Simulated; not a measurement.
The parent structure is CuI in the wurtzite structure (space group P6_3mc, No. 186; a = 4.187 Å, c = 6.898 Å).

Levels (PAW): PBEsol (420 eV, spin-orbit coupling left out); HSE06 (420 eV, no spin-orbit coupling).

The geometry is relaxed with PBEsol.

| Item | Result |
|---|---|
| PBEsol lowest conduction level above the VBM at special points | Γ 1.22 eV; A 2.35 eV; L 2.42 eV |

With HSE06 at the same geometry, the lowest conduction level above the VBM at special points goes from Γ 1.22 eV; A 2.35 eV; L 2.42 eV to Γ 2.81 eV; A 3.90 eV; L 3.82 eV.

Single points use the geometry relaxed with PBEsol. The levels and masses belong to the bands next to the band gap. No phonon test of stability was made. All final runs are without spin polarisation. This is not the structure that CuI has at room temperature and ambient pressure.
